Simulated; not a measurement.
**Al2O3: point defects**

The reference is a 20-atom supercell of Al$_{2}$O$_{3}$ in the corundum structure (space group R-3c, No. 167; a = 4.808 Å, c = 13.122 Å (hexagonal axes)) at its relaxed geometry.

One neutral defect a cell, atoms relaxed at fixed cell.

Method: PBE, PAW, 420 eV (scalar-relativistic without spin-orbit coupling), earlier PAW set.

```tsv
case	largest displacement of a host atom from its site in the perfect cell	total moment of the cell	gap of the supercell	pressure
perfect supercell	–	–	5.86 eV	0.0 GPa
B on a Al site	0.30 Å	0.0 μB	5.02 eV	-1.1 GPa
Cr on a Al site, unshaken start	0.07 Å	3.0 μB	2.62 eV	4.1 GPa
O on a Al site (antisite)	0.33 Å	1.0 μB	0.22 eV	7.6 GPa
Zn on a Al site	0.14 Å	1.0 μB	zero	6.2 GPa
```

The cell is small, so the values are those of an ordered compound at a high defect concentration; dilute-limit values will differ. The mesh was chosen for an insulator and is coarse for the gapless case. The Cr cell started from the perfect crystal's sites, with no symmetry left in the supercell to hold the atoms; the others started slightly shaken. The moment seeded for B on a Al site was not kept. No Hubbard U is applied. The cells with Cr, the O antisite and Zn are magnetic; with one defect a cell, the moments of all periodic images point the same way. At least one of the magnetic cells' gaps joins edges of opposite spin (a spin-flip gap).
